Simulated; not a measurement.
SrO: energy against strain

SrO (rock salt, Fm-3m, 17.525 Å³/atom at rest, cube axes along x, y and z) under a strain ε along a cube axis (axis z), the other axes held. PBE in a plane-wave DFT program (PAW, default set), 420 eV, 11×11×11 Γ-centred mesh, Fermi-Dirac smearing 0.05 eV; ions are relaxed within the symmetry of each cell.

Here s stands for strain and y for E less E0.

```
strain (%)  E less E0 (meV/atom)
----------  --------------------
-1.50                       2.12
-1.00                       0.93
-0.50                       0.22
0.00                        0.00
0.50                        0.21
1.00                        0.84
1.50                        1.85
3.00                           ?
```

The 7 complete rows are fitted with a parabola, y against s. Least squares gives y = -0.002 - 0.0714·s + 0.8838·s². Residuals (row less fit): 0.026, -0.023, -0.035, 0.002, 0.027, 0.030, -0.029; standard error 0.035 (degrees of freedom: 4). Twice the quadratic coefficient over the volume, 2 × 0.8838 meV × 10⁴ × 0.1602 / 17.525 Å³, is the elastic constant C11 = 162 ± 3 GPa.

Question: What does the fit predict for y at s = 3.00, and how far is the calculated value from it?

Answer: y = -0.002 - 0.0714 × 3.0 + 0.8838 × 3.0² = 7.738 meV/atom. The calculation gives 6.90 meV/atom, 0.838 meV/atom below the prediction (12.1 % of the range of y in the table). The row lies outside the fitted rows, so this is an extrapolation. From the scatter of the fitted rows alone, a prediction at this place has a standard error of 0.134 meV/atom, so the miss is 6.3 times that.

One order more, fitted to all 13 runs of the series, follows each within 0.01, so the miss is the next term of a smooth law. Rows are the converged runs of the series near zero and its far end; series whose fitted rows scatter by over a few per cent of the range, as at a crossing or softening among them, aren't shown in this form. Most that stay on the fit to the last digits aren't either.
